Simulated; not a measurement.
(CdSe)n/(MgTe)m (10-10) superlattices, wurtzite type

Atoms and period relaxed at a fixed in-plane lattice; gaps on the mesh and listed points. Materials are held in the type named, stable or not.

Level of theory: PBE (plane waves to 420 eV, PAW). Scalar-relativistic, without spin–orbit coupling; with elements this heavy it can move edges by tenths of an eV.

```
n/m      in-plane lattice  period (Å)  PBE gap (eV)
-------  ----------------  ----------  ------------
(1) 4/4              CdSe       31.88    (withheld)
(2) 2/6              MgTe       31.11          1.20
(3) 3/1              MgTe       14.77          0.61
(4) 4/2              MgTe       22.37          0.67
(5) 4/4              MgTe       30.36          0.79
(6) 5/1              MgTe       22.00          0.47
```

Fill in the missing entries.


- (1) 4/4, PBE gap (eV): 0.85
